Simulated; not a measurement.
A working input for MgMnNbO4 (Imm2, 7 atoms in the cell) (DFT, LDA (PW92)+U, plane waves, PAW files made with PBE):

Input:
```yaml
# MgMnNbO4
crystal:
  lattice:
    - [-2.06555500, 2.18605500, 4.76528000]
    - [2.06555500, -2.18605500, 4.76528000]
    - [2.06555500, 2.18605500, -4.76528000]
  atoms:
    - { symbol: Mg, position_ang: [-0.00000000, 0.00000000, 5.43384878] }
    - { symbol: Mn, position_ang: [2.06555500, -0.00000000, 2.58363951], spin: 4.0 }
    - { symbol: Nb, position_ang: [0.00000000, 0.00000000, 9.51979047] }
    - { symbol: O, position_ang: [2.06555500, 0.00000000, 0.19413751] }
    - { symbol: O, position_ang: [0.00000000, -0.00000000, 1.93689571] }
    - { symbol: O, position_ang: [2.06555500, -0.00000000, 4.74822030] }
    - { symbol: O, position_ang: [0.00000000, 0.00000000, 7.45137303] }
kpoints:
  mp_grid: { grid: [6, 6, 6] }
hamiltonian:
  xc: lda
  pseudopotentials: { paw: { folder: ./paw }, kind: paw }
  hubbard:
    sites:
      - { species: Mn, l: d, u_eff: 3.9 }
    projectors: ortho-atomic
magnetization:
  spin_polarized: true
scf:
  occupations: { method: methfessel_paxton, width: 0.01 Ry }
output:
  forces: true
  eigenvalues: true
  stress: true
```

The run converged in 16 iterations: free energy E − TS (on the zero of these files) -12409.3832 eV; Fermi level (on the code's own zero) 10.99 eV; pressure -12.04 GPa; largest force (vector length) 0.861 eV/Å; size of the cell's spin moment 4.67 μB; Hubbard energy 0.675 eV. Each of these slips is then made, one at a time:

(1)
```diff
-      - { species: Mn, l: d, u_eff: 3.9 }
+      - { species: Mn, l: d, u_eff: 53.1 }
```

(2)
```diff
-  mp_grid: { grid: [6, 6, 6] }
+  mp_grid: { grid: [1, 1, 1] }
```

Task: How does each altered input end?

Result: 
(1) An energy in the wrong unit. The run converged in 18 iterations without an error; against the sound input the pressure goes from -12.04 to -3.00 GPa, the largest force goes from 0.861 to 1.879 eV/Å and the size of the net moment goes from 0.67 to 0.72 μB/atom.

(2) A single k-point for a small metallic cell. The run converged in 25 iterations without an error; against the sound input the free energy rises by 918 meV/atom, the pressure goes from -12.04 to -3.29 GPa, the largest force goes from 0.861 to 4.664 eV/Å and the size of the net moment goes from 0.67 to 0.57 μB/atom.

The starting cell comes from a database of computed structures (which also holds hypothetical and non-ambient phases and stackings), without a prior relaxation at this level. With one magnetic atom in the cell only a parallel order is possible. With U or open f shells several self-consistent states can exist. In the base run, with a pressure of about -12 GPa the cell is away from its equilibrium volume at this level. The program's pressure includes its estimate of the finite-basis (Pulay) stress.

Left out of this page: 1 run of the series stopped by limits of time or memory; 3 runs of the series with a known weakness of the program.
